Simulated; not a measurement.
Start from VN in the rock salt structure (space group Fm-3m, No. 225; a = 4.1182 Å; relaxed with 0.1 eV smearing). Axes: x, y, z lie along the cube axes.

All numbers come from PBE, no spin-orbit coupling, earlier PAW set.

Perturbation: a pure shear with ε_xz = ε_zx = -0.0195, atoms relaxed at fixed cell.

Task: Predict the stress tensor and what it implies for the stiffness.

Result: Stress of the strained cell less that of the base (GPa, compression positive):
```
    0.3     0.0     4.8
    0.0    -0.3     0.0
    4.8     0.0     0.3
```

Then −Δσ/γ with γ = 2ε = -0.0390 gives secant stiffness values (nonlinear terms included at this strain): C55 ≈ 122 GPa.

As a check, the harmonic strain energy −½ V₀ Δσ:ε is 5.1 meV/atom; the computed energy rise is 5.1 meV/atom.

Stability against distortions was not tested. All final runs are without spin polarisation.
